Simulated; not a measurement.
Phonon-limited resistivity of NaAg2 (Fd-3m) against temperature in μΩ·cm, PBEsol, DFPT electron-phonon coupling, linearised Boltzmann equation, harmonic crystal at a fixed cell.

```json
[
 {"T": "50 K", "ρ": "0.51"},
 {"T": "77 K", "ρ": "1.06"},
 {"T": "100 K", "ρ": "(withheld)"},
 {"T": "150 K", "ρ": "(withheld)"},
 {"T": "200 K", "ρ": "3.5"},
 {"T": "250 K", "ρ": "4.4"},
 {"T": "273 K", "ρ": "4.8"},
 {"T": "300 K", "ρ": "5.3"}
]
```

### Question
Some entries are withheld; supply them.

### Answer

- 100 K, ρ: 1.53
- 150 K, ρ: 2.5

A metal at this level (no band gap). Only scattering by harmonic phonons is included (no impurities, grain boundaries, electron-electron scattering or thermal expansion). Spin-orbit coupling is left out. The run warned that the eigensolver left some states short of its tolerance. Halving the electron mesh (20x20x20) moves the resistivity by up to 13 %. Smearing 0.20 eV; phonons on a 3x3x3 q mesh, which this run doesn't test and which matters most at low temperature.

Formula and space group known from diffraction (Crystallography Open Database), not checked to be the room-temperature form: NaAg2 (Fd-3m).
